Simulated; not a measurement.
Start of a relaxation of (Cu,Zn) alloy cell Cu3Zn (face-centred cubic start), prepared with a machine-learned potential:

```yaml
crystal:
  lattice:
    - [0.00005, -0.00054, 7.33152]
    - [7.33147, 0.00053, 0.00005]
    - [0.00053, 7.33168, -0.00054]
  atoms:
    - { symbol: Zn, position: [0.99441, 0.49417, 0.99964] }
    - { symbol: Zn, position: [0.99978, 0.74706, 0.25347] }
    - { symbol: Zn, position: [0.25630, 0.75605, 0.99968] }
    - { symbol: Zn, position: [0.99692, 0.00590, 0.99701] }
    - { symbol: Cu, position: [0.99992, 0.25122, 0.25185] }
    - { symbol: Cu, position: [0.99936, 0.49723, 0.49994] }
    - { symbol: Cu, position: [0.99895, 0.74972, 0.74918] }
    - { symbol: Cu, position: [0.25190, 0.24757, 0.00125] }
    - { symbol: Cu, position: [0.25138, 0.49752, 0.25322] }
    - { symbol: Cu, position: [0.25274, 0.75058, 0.49989] }
    - { symbol: Zn, position: [0.50575, 0.49660, 0.00286] }
    - { symbol: Cu, position: [0.50019, 0.75152, 0.25146] }
    - { symbol: Cu, position: [0.74777, 0.75184, 0.99892] }
    - { symbol: Zn, position: [0.00259, 0.00612, 0.50316] }
    - { symbol: Cu, position: [0.99839, 0.25032, 0.74834] }
    - { symbol: Cu, position: [0.25398, 0.00278, 0.25115] }
    - { symbol: Cu, position: [0.25214, 0.24973, 0.49827] }
    - { symbol: Zn, position: [0.25030, 0.49673, 0.74086] }
    - { symbol: Cu, position: [0.50171, 0.00205, 0.99997] }
    - { symbol: Cu, position: [0.50008, 0.24832, 0.25184] }
    - { symbol: Cu, position: [0.50019, 0.49788, 0.49840] }
    - { symbol: Cu, position: [0.50113, 0.75256, 0.74906] }
    - { symbol: Cu, position: [0.74787, 0.24798, 0.00015] }
    - { symbol: Cu, position: [0.74863, 0.49701, 0.25191] }
    - { symbol: Zn, position: [0.74373, 0.74739, 0.50335] }
    - { symbol: Cu, position: [0.25322, 0.00168, 0.74862] }
    - { symbol: Cu, position: [0.49891, 0.00194, 0.49999] }
    - { symbol: Cu, position: [0.50143, 0.24705, 0.74834] }
    - { symbol: Cu, position: [0.74584, 0.00259, 0.24905] }
    - { symbol: Cu, position: [0.74807, 0.25109, 0.50004] }
    - { symbol: Cu, position: [0.74976, 0.49827, 0.74819] }
    - { symbol: Cu, position: [0.74666, 0.00153, 0.75093] }
```

Calculation: PBE (plane waves to 420 eV, PAW). No spin–orbit coupling. Its k-point mesh 5×5×5, Fermi–Dirac width 0.05 eV.

Held fixed: nothing of the cell; free forces relaxed under 0.03 eV/Å.

Q: What does it relax into, and how much energy is released?

A: The energy falls by 0.045 eV, and the end has space group P1.

```yaml
crystal:
  lattice:
    - [0.00162, -0.00726, 7.36692]
    - [7.36770, 0.00738, 0.00162]
    - [0.00738, 7.37371, -0.00726]
  atoms:
    - { symbol: Zn, position: [0.99384, 0.49325, 0.99944] }
    - { symbol: Zn, position: [0.99977, 0.74714, 0.25394] }
    - { symbol: Zn, position: [0.25670, 0.75636, 0.99958] }
    - { symbol: Zn, position: [0.99644, 0.00708, 0.99669] }
    - { symbol: Cu, position: [0.99984, 0.25078, 0.25191] }
    - { symbol: Cu, position: [0.99878, 0.49709, 0.49944] }
    - { symbol: Cu, position: [0.99963, 0.74960, 0.74959] }
    - { symbol: Cu, position: [0.25240, 0.24900, 0.00073] }
    - { symbol: Cu, position: [0.25136, 0.49795, 0.25189] }
    - { symbol: Cu, position: [0.25285, 0.75123, 0.49946] }
    - { symbol: Zn, position: [0.50634, 0.49608, 0.00338] }
    - { symbol: Cu, position: [0.50040, 0.75173, 0.25130] }
    - { symbol: Cu, position: [0.74849, 0.75205, 0.99932] }
    - { symbol: Zn, position: [0.00298, 0.00668, 0.50388] }
    - { symbol: Cu, position: [0.99829, 0.25110, 0.74786] }
    - { symbol: Cu, position: [0.25294, 0.00274, 0.25074] }
    - { symbol: Cu, position: [0.25279, 0.24937, 0.49726] }
    - { symbol: Zn, position: [0.25092, 0.49620, 0.73989] }
    - { symbol: Cu, position: [0.50226, 0.00272, 0.00042] }
    - { symbol: Cu, position: [0.50034, 0.24785, 0.25190] }
    - { symbol: Cu, position: [0.49996, 0.49724, 0.49760] }
    - { symbol: Cu, position: [0.50006, 0.75167, 0.74996] }
    - { symbol: Cu, position: [0.74702, 0.24737, 0.00045] }
    - { symbol: Cu, position: [0.74872, 0.49688, 0.25289] }
    - { symbol: Zn, position: [0.74261, 0.74724, 0.50440] }
    - { symbol: Cu, position: [0.25372, 0.00264, 0.74900] }
    - { symbol: Cu, position: [0.49898, 0.00188, 0.49988] }
    - { symbol: Cu, position: [0.50133, 0.24783, 0.74820] }
    - { symbol: Cu, position: [0.74738, 0.00164, 0.25100] }
    - { symbol: Cu, position: [0.74777, 0.25037, 0.49991] }
    - { symbol: Cu, position: [0.74872, 0.49756, 0.74832] }
    - { symbol: Cu, position: [0.74636, 0.00165, 0.74979] }
```
